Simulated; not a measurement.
Consider interstitial H in zinc-blende BN, charge state +1. The step: several atoms move together, H the farthest (a rearrangement that moves the defect's centre by under 1 Å); the atom moves 0.87 Å along (-0.17, 0.00, 0.17) of the unit cell; at the start the H atom holds a host N site and a host atom stands off its site; at the end the H atom holds a host N site and a host atom stands off its site; the moving atom starts with neighbours B at 1.40, 2 B at 1.87; N at 1.01, N at 1.74 Å and ends with B at 1.40, 2 B at 1.87; N at 1.01, N at 1.74 Å. DFT values are from the program (plane-wave PAW, 420 eV unless said) in a cell of 64 host sites, spin-restricted, static, with no finite-size correction. The charge state is imposed; whether it is stable for some Fermi level was not computed. Sites that were not tried may lie lower. For the PBE band: the program found a first-order saddle point.

```csv
Level,Forward barrier (eV),Cost of the band or of the saddle's single point
"PBE, a 2×2×2 k-point mesh shifted by half a step, band relaxed",0.31,about 40 core-minutes (a rough figure)
"PBE, a 3×3×3 k-point mesh shifted by half a step, same geometries",0.31,around 2.0 core-minutes (rough)
"r2SCAN at 500 eV, a 2×2×2 k-point mesh shifted by half a step, same geometries",(withheld),around 80 core-seconds (rough)
```

Question: Some entries are withheld; supply them.

Answer: 
- r2SCAN at 500 eV, a 2×2×2 k-point mesh shifted by half a step, same geometries, Forward barrier (eV): 0.41

The program is a code for electronic structure.
